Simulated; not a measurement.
**A computed series for TlBr: response to strain**

The reference is TlBr in the CsCl type structure (space group Pm-3m, No. 221; a = 3.915 Å). Axes: x, y, z lie along the cube axes.

Strains are applied to the cell and any free atomic positions relax; under biaxial strain the out-of-plane vector relaxes too.

Computed with PBEsol, PAW, 420 eV (spin-orbit coupling left out).

```json
[
 {"biaxial strain, plane normal [001], relaxed out of plane (%)": "0", "out-of-plane strain (%)": "0.00"},
 {"biaxial strain, plane normal [001], relaxed out of plane (%)": "0.5", "out-of-plane strain (%)": "-0.44"},
 {"biaxial strain, plane normal [001], relaxed out of plane (%)": "1", "out-of-plane strain (%)": "?"},
 {"biaxial strain, plane normal [001], relaxed out of plane (%)": "1.5", "out-of-plane strain (%)": "-1.24"},
 {"biaxial strain, plane normal [001], relaxed out of plane (%)": "2", "out-of-plane strain (%)": "-1.62"},
 {"biaxial strain, plane normal [001], relaxed out of plane (%)": "2.5", "out-of-plane strain (%)": "-1.98"},
 {"biaxial strain, plane normal [001], relaxed out of plane (%)": "3", "out-of-plane strain (%)": "-2.32"}
]
```

Task: Fit ε⊥ = −νε + γε² (strains in %) to the rows shown and predict the withheld row.

Result: Least squares on the printed values gives ν = 0.88 (the biaxial Poisson response) and γ = 0.037 (largest residual 0.01 %); this predicts -0.85 %, and the run gives -0.85 %, in agreement.

Whether these cells are dynamically stable was not tested.
